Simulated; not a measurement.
Starting structure for CH3 on the 1x1 (110) surface of bcc Mo, one in a 2x2 cell, started at the site 'hollow Mo-Mo-Mo'.

```
CELL_PARAMETERS angstrom
      5.47470     0.00000     0.00000
     -1.82490     5.16159     0.00000
      0.00000     0.00000    26.00000
ATOMIC_POSITIONS crystal
  Mo 0.25000 0.25000 0.37429
  Mo 0.25000 0.75000 0.37429
  Mo 0.75000 0.25000 0.37429
  Mo 0.75000 0.75000 0.37429
  Mo 0.00000 0.00000 0.45665
  Mo 0.00000 0.50000 0.45665
  Mo 0.50000 0.00000 0.45665
  Mo 0.50000 0.50000 0.45665
  Mo 0.25000 0.25000 0.54335
  Mo 0.25000 0.75000 0.54335
  Mo 0.75000 0.25000 0.54335
  Mo 0.75000 0.75000 0.54335
  Mo 0.00000 0.00000 0.62571
  Mo 0.00000 0.50000 0.62571
  Mo 0.50000 0.00000 0.62571
  Mo 0.50000 0.50000 0.62571
  C  0.18750 0.31250 0.68879
  H  0.37564 0.31250 0.70302
  H  0.15104 0.48532 0.70302
  H  0.03583 0.13968 0.70302
```

Computed with PBE (plane waves to 420 eV, PAW).

Model: 20-atom slab, 6.5 Å thick at the start under the adsorbate (thin: gaps and levels are the slab's own), 6x6x1 mesh, Fermi-Dirac 0.1 eV, dipole correction, 8 atoms held, the rest relaxed; no symmetry held; no spin, no spin-orbit, no U, no dispersion correction. Held atoms (counted from 1): 1, 2, 3, 4, 5, 6, 7, 8.

Problem. Which atoms move most when this structure relaxes, how far, and what energy is gained?

Solution. the energy falls by 0.45 eV. At the end it is bonded to 3 Mo. In PBE it is, or lies within 0.03 eV of, the lowest of the starts that converged. Moves over a fifth of the largest (Å, atoms counted from 1):

```csv
atom,Δx,Δy,Δz
H19,-0.42,-0.23,0.34
H18,-0.21,0.51,0.13
H20,0.30,-0.05,0.13
C17,-0.16,0.12,0.12
```

Path of the relaxation:

```tsv
step	E − E_final (eV)	largest force component (eV/Å)
1	0.447	0.890
2	0.180	0.279
3	0.065	0.387
4	0.021	0.361
5	0.003	0.150
6	0.002	0.050
7	0.000	0.016
```
